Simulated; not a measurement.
Consider BN in the h-BN type structure (space group P6_3/mmc, No. 194; a = 2.4997 Å, c = 6.5253 Å; layered, stacked along the Cartesian z axis). Axes: x lies along a and z along c of the hexagonal cell.

Level of theory: Kohn–Sham DFT with the r2SCAN+rVV10 functional, run with PAW and 500 eV plane waves, without spin-orbit coupling, earlier PAW set.

Before the change:

```
Item                             Value
-----------------------------  -------
Band gap                       4.74 eV
Smallest direct gap            5.18 eV
Shortest interatomic distance  1.443 Å
```

It is then changed as follows: the cell is compressed by 0.92 % along x with no lateral relaxation, atoms relaxed at fixed cell.

**Question.** What happens to the stress, energy relative to the base, band gap, smallest direct gap and shortest interatomic distance?

**Answer.** The stress (xx, yy, zz, yz, xz, xy; compression positive) is (8.76, 1.93, 0.01, 0.00, 0.00, 0.00) GPa; the energy grows by 2.2 meV/atom; the band gap shrinks by 0.02 eV to 4.72 eV; the smallest direct gap goes up by 0.026 eV to 5.20 eV; the shortest interatomic distance drops by 0.0085 Å to 1.435 Å.

The base cell is relaxed to near zero stress; only the changed cell carries an imposed strain. Gaps are Kohn–Sham eigenvalue differences; semilocal functionals usually give less than the measured gap. Stability against distortions was not tested.
